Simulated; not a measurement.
One structure in several materials: (110) film, 6 layers, bare, biaxial strain +3.0 %. Model cells with vacuum, each cut from its own PBE crystal and relaxed in the symmetry of the start; in-plane lattice held, smallest surface cell. Spin was allowed only where a name says so.

Candidates: InSb (zinc blende); CdS (zinc blende, the less common polytype); SiC (zinc blende, 3C); BAs (zinc blende). Scalar-relativistic, no spin-orbit coupling. Gaps are read on the k-mesh of each run (4×6×1 for InSb and CdS, 6×8×1 for SiC, 5×8×1 for BAs), so the true band edges may lie between its points.

### Question
Order them by gap (lowest first) at the level PBE.

### Answer
InSb (zinc blende) (0.35 eV), SiC (zinc blende, 3C) (0.39 eV), BAs (zinc blende) (0.70 eV), CdS (zinc blende, the less common polytype) (1.4 eV). InSb and SiC are nearly tied: a denser k-mesh could swap them.
